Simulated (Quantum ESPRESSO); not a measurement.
## How far to go with the k-point mesh: SnO2 (P2, 6 atoms in the cell)

```
SnO2
1.0
    4.80236     0.00000     0.00000
    0.00000     4.88118     0.00000
    0.00000     0.00000     3.25062
Sn O
2 4
Cartesian
  2.40118   2.44059   1.67531
  0.00000   0.00000   0.00000
  1.40157   1.56705   0.00000
  3.40079   3.31413   0.00000
  3.80275   0.87354   1.62531
  0.99961   4.00764   1.62531
```

Level of theory: LDA (PZ), GBRV 1.5 ultrasoft (LDA) pseudopotentials (plane waves; Quantum ESPRESSO).

Base settings: ecutwfc = 40 Ry; ecutrho = 200 Ry; occupations = fixed; potentials = {Sn: sn_lda_v1.4.uspp.F.UPF, O: o_lda_v1.2.uspp.F.UPF}; K_POINTS = automatic 3 2 3 0 0 0; nbnd = 30; conv_thr = 1e-11 Ry; mixing_beta = 0.7.

The second cell is the first with its lattice scaled by 0.98.

Only quantities that move along the ladder and can be compared are tabulated.

The count of work is k-points × plane waves × bands × iterations; it is no time. Core times come from one kind of shared machine, to one figure; runs under 30 s give none.

The starting cell comes from a database of computed structures (which also holds hypothetical and non-ambient phases and stackings), without a prior relaxation at this level. Its lattice was rescaled by up to half a per cent. One atom was moved a little off its site on purpose. In the base run, with a pressure of about -12 GPa the cell is away from its equilibrium volume at this level.

Steps (K_POINTS): automatic 1 1 2 0 0 0; automatic 2 2 2 0 0 0; automatic 2 2 3 0 0 0; automatic 3 2 3 0 0 0; automatic 3 3 4 0 0 0; automatic 3 3 5 0 0 0; automatic 4 4 5 0 0 0; automatic 4 4 6 0 0 0; automatic 5 5 7 0 0 0; automatic 6 5 8 0 0 0; automatic 7 7 10 0 0 0; automatic 8 8 12 0 0 0; automatic 9 9 13 0 0 0; automatic 11 11 16 0 0 0.

What is the coarsest K_POINTS that holds the free energy within 1 meV/atom of the last step, with all finer ones?

automatic 4 4 5 0 0 0, at 0.051 of the last step's count of work and about 0.09 of the last step's time; the step before is off by 1.4 meV/atom.

What is the coarsest K_POINTS that holds the pressure within 0.5 GPa of the last step, with all finer ones?

automatic 2 2 3 0 0 0, at 0.014 of the last step's count of work; the step before is off by 0.60 GPa.

What is the coarsest K_POINTS that holds the forces within 0.02 eV/Å of the last step, with all finer ones?

automatic 3 2 3 0 0 0, at 0.014 of the last step's count of work; the step before is off by 0.028 eV/Å.

| K_POINTS | free energy less the last step's (meV/atom) | energy of the compressed cell less the first (meV/atom) | pressure (GPa) | largest difference of a force vector from the last step's (eV/Å) | gap on the mesh (eV) | count of work / last | core time / last (rough) |
|---|---|---|---|---|---|---|---|
| automatic 1 1 2 0 0 0 | 163.31 | -45.87 | -14.13 | 0.273 | 0.477 | 0.0039 | – |
| automatic 2 2 2 0 0 0 | 93.56 | -28.90 | -11.23 | 0.140 | 0.569 | 0.015 | – |
| automatic 2 2 3 0 0 0 | 17.44 | -31.23 | -11.84 | 0.028 | 0.601 | 0.014 | – |
| automatic 3 2 3 0 0 0 | 14.66 | -30.82 | -11.81 | 0.011 | 0.607 | 0.014 | – |
| automatic 3 3 4 0 0 0 | 2.83 | -30.69 | -11.84 | 0.008 | 0.617 | 0.027 | 0.06 |
| automatic 3 3 5 0 0 0 | 1.38 | -30.67 | -11.84 | 0.005 | 0.618 | 0.025 | – |
| automatic 4 4 5 0 0 0 | 0.55 | -30.51 | -11.83 | 0.003 | 0.620 | 0.051 | 0.09 |
| automatic 4 4 6 0 0 0 | 0.28 | -30.51 | -11.83 | 0.002 | 0.621 | 0.073 | 0.08 |
| automatic 5 5 7 0 0 0 | 0.07 | -30.46 | -11.83 | 0.001 | 0.621 | 0.087 | 0.1 |
| automatic 6 5 8 0 0 0 | 0.04 | -30.46 | -11.83 | 0.000 | 0.621 | 0.13 | 0.2 |
| automatic 7 7 10 0 0 0 | 0.00 | -30.44 | -11.83 | 0.000 | 0.617 | 0.27 | 0.3 |
| automatic 8 8 12 0 0 0 | 0.00 | -30.44 | -11.83 | 0.000 | 0.608 | 0.40 | 0.5 |
| automatic 9 9 13 0 0 0 | 0.00 | -30.44 | -11.83 | 0.000 | 0.604 | 0.52 | 0.7 |
| automatic 11 11 16 0 0 0 | 0.00 | -30.44 | -11.83 | 0.000 | 0.601 | 1.0 | 1 |

The energy difference between the two cells stays within 1 meV/atom of the last step's from automatic 2 2 3 0 0 0 on, the total only from automatic 4 4 5 0 0 0 on: much of the error is common to both cells and cancels.

The gap on the mesh first rises, from 0.477 to 0.621 eV, and then falls to 0.601 eV on the finest mesh. It still moves where the energy, pressure and forces have settled, and a coarse mesh can match the last step's gap by chance.
